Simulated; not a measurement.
**How the smallest direct gap on the k points sampled of AlN (model structure, Fm-3m, No. 225, 6 atoms in the cell; like a known high-pressure phase) moves with the method**

No measured value is used here.

| level (code) | value (eV) | cell (Å³/atom) |
|---|---|---|
| LDA | 6.10 | 8.07 |
| PBEsol | 5.63 | 8.27 |
| r²SCAN+rVV10 | 6.56 | 8.20 |
| HSE06 | 7.18 | 8.27 |
| G0W0@PBEsol | ? | 8.27 |

Problem. Fill in the missing entries.

Solution. 
- G0W0@PBEsol, value (eV): 7.47

At these levels the smallest gap is indirect and lower: LDA 4.71, PBEsol 4.55, r²SCAN+rVV10 5.54, HSE06 6.02, G0W0@PBEsol 6.55 eV. Computed values are for a static lattice.  G0W0@PBEsol: the correction to the complete basis was taken at k points off the band edges. Values are at the level's own relaxed cell; HSE06 at the PBEsol cell; G0W0@PBEsol at the PBEsol cell. Cutoffs and k meshes differ between the levels. The program's density-functional and Hartree–Fock values are scalar-relativistic unless marked +SOC, with PAW data made under PBE.

A model structure was made by putting elements into a prototype or built by hand; it is no filed structure, need not be a known phase, and can be a saddle point held by its symmetry.
